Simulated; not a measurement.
## Effect of uniaxial stress, 8 GPa compression along z on V2O3

Take V2O3 in the corundum structure (space group R-3c, No. 167; a = 4.973 Å, c = 14.009 Å (hexagonal axes); ferromagnetic) as the base. Axes: x lies along a and z along c of the hexagonal cell.

One thing is altered: uniaxial stress, 8 GPa compression along z, with the cell and atoms free to relax against it.

The values are results of r2SCAN/PAW, no SOC, not measurements. k-mesh 11×11×11 (Γ-centred); smearing 0.05 eV (Fermi–Dirac).

The volume per atom decreases by 0.11 Å³ (10.00 Å³ → 9.89 Å³) and the space group stays R-3c (No. 167). The shortest interatomic distance drops by 0.0066 Å to 1.963 Å and the band gap remains zero. The magnetic state stays ferromagnetic and the largest site moment is still 1.54 μB. The strain response (xx, yy, zz) comes out as (+1.36, +1.36, −3.76) % (rough).

Final structure:

```
CELL_PARAMETERS angstrom
      2.52046     1.45519     4.49416
     -2.52046     1.45519     4.49416
      0.00000    -2.91038     4.49416
ATOMIC_POSITIONS crystal
  V  0.84948 0.84948 0.84948
  V  0.65052 0.65052 0.65052
  V  0.15052 0.15052 0.15052
  V  0.34948 0.34948 0.34948
  O  0.06029 0.43971 0.75000
  O  0.75000 0.06029 0.43971
  O  0.43971 0.75000 0.06029
  O  0.93971 0.56029 0.25000
  O  0.25000 0.93971 0.56029
  O  0.56029 0.25000 0.93971
```

Cost of the whole job for the changed cell (relaxation, final SCF and bands): very roughly 16 core-minutes.

The magnetic state is the one reached from the starting moments; the real material's order can differ, and small cells can't hold many antiferromagnetic ones. Without a gap, meshes like the base's 11×11×11 leave anisotropic stresses uncertain by several tenths of a GPa, and small strain energies with them. Beyond what the load breaks, stability against distortions was not tested. No Hubbard U is applied, and correlation can decide whether such a compound is a metal.
